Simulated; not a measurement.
A computed series for ZrN: alloy series

Base system: ZrN in the rock salt structure (space group Fm-3m, No. 225; a = 4.595 Å).

The other end (x = 1) is YN in the rock salt structure (space group Fm-3m, No. 225): 14.76 Å³/atom, gap 0.21 eV.

Y replaces a fraction x of Zr; each row is one arrangement (x, atoms in the cell, starting space group or random), fully relaxed.

The values are results of PBE, no SOC, earlier PAW set, not measurements.

Candidates:
(a) x(Y) = 0.5, 8 atoms, C2/m
(b) x(Y) = 0.25, 8 atoms, I4/mmm
(c) x(Y) = 0.25, 8 atoms, C2/m
(d) x(Y) = 0.75, 8 atoms, Pm-3m

For the base:

```
Item                             Result
-----------------------------  --------
Shortest interatomic distance  229.8 pm
```

Q: Order them by shortest interatomic distance, lowest first.

A: (c) x(Y) = 0.25, 8 atoms, C2/m (226.9 pm), (a) x(Y) = 0.5, 8 atoms, C2/m (228.2 pm), (b) x(Y) = 0.25, 8 atoms, I4/mmm (229.4 pm), (d) x(Y) = 0.75, 8 atoms, Pm-3m (240.7 pm)

Each cell is one ordered arrangement of few atoms, which overstates ordering effects compared with a random alloy. Whether these cells are dynamically stable was not tested. The final runs are not spin-polarised. An odd electron count without spin: ZrN, YZr3N4 and Y3ZrN4. A zero or small gap of YN can be the functional's error rather than a property of the material.
